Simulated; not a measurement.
A 55-atom cell of Sc interstitial in AlSc (Pm-3m), charge 0, off equilibrium (a step of a relaxation). All values below come from PBE, PAW (plane waves to 420 eV). 4×4×4 shifted k-points, no spin polarisation. The relaxation began from host sites. No random moves were made, so the site's symmetry is held. Other starts of this defect can end lower.

```
55
Lattice="10.138 0.000 0.000 0.000 10.138 0.000 0.000 0.000 10.138" Properties=species:S:1:pos:R:3 pbc="T T T"
Sc     1.937     1.855     1.690
Al     0.000    -0.153    -0.355
Sc     1.702     1.688     5.068
Al     0.000    -0.153     3.735
Sc     1.702     1.688     8.450
Al     0.000    -0.002     6.759
Sc     1.702     5.084     1.690
Al     0.000     3.369     0.012
Sc     1.692     5.058     5.071
Al     0.000     3.369     3.368
Sc     1.692     5.058     8.447
Al     0.000     3.371     6.759
Sc     1.655     8.449     1.690
Al     0.000     6.743    -0.031
Sc     1.713     8.407     5.105
Al     0.000     6.743     3.411
Sc     1.713     8.407     8.412
Al     0.000     6.738     6.759
Sc     5.069     1.683     1.690
Al     3.390    -0.016    -0.006
Sc     5.069     1.695     5.076
Al     3.390    -0.016     3.385
Sc     5.069     1.695     8.442
Al     3.386     0.006     6.759
Sc     5.069     5.056     1.690
Al     3.402     3.403    -0.024
Sc     5.069     5.070     5.075
Al     3.402     3.403     3.403
Sc     5.069     5.070     8.442
Al     3.378     3.379     6.759
Sc     5.069     8.443     1.690
Al     3.389     6.751     0.000
Sc     5.069     8.446     5.080
Al     3.389     6.751     3.380
Sc     5.069     8.446     8.438
Al     3.379     6.750     6.759
Sc     8.201     1.855     1.690
Al     6.749    -0.016    -0.006
Sc     8.436     1.688     5.068
Al     6.749    -0.016     3.385
Sc     8.436     1.688     8.450
Al     6.752     0.006     6.759
Sc     8.437     5.084     1.690
Al     6.736     3.403    -0.024
Sc     8.446     5.058     5.071
Al     6.736     3.403     3.403
Sc     8.446     5.058     8.447
Al     6.760     3.379     6.759
Sc     8.483     8.449     1.690
Al     6.750     6.751     0.000
Sc     8.426     8.407     5.105
Al     6.750     6.751     3.380
Sc     8.426     8.407     8.412
Al     6.759     6.750     6.759
Sc     0.000     0.833     1.690
```

Task: Which atoms (counted from 1) feel the largest forces, and how much energy is released by the end of this relaxation?

Result: 
```
atom     Fx     Fy     Fz  size (eV/Å)
----  -----  -----  -----  -----------
Al2    0.00  -1.36  -2.09         2.49
Al4    0.00  -1.36   2.09         2.49
Sc55   0.00   2.26   0.00         2.26
Sc1    1.46   0.81   0.00         1.67
Sc37  -1.46   0.81   0.00         1.67
```
Relaxation lowers the energy by 2.32 eV.
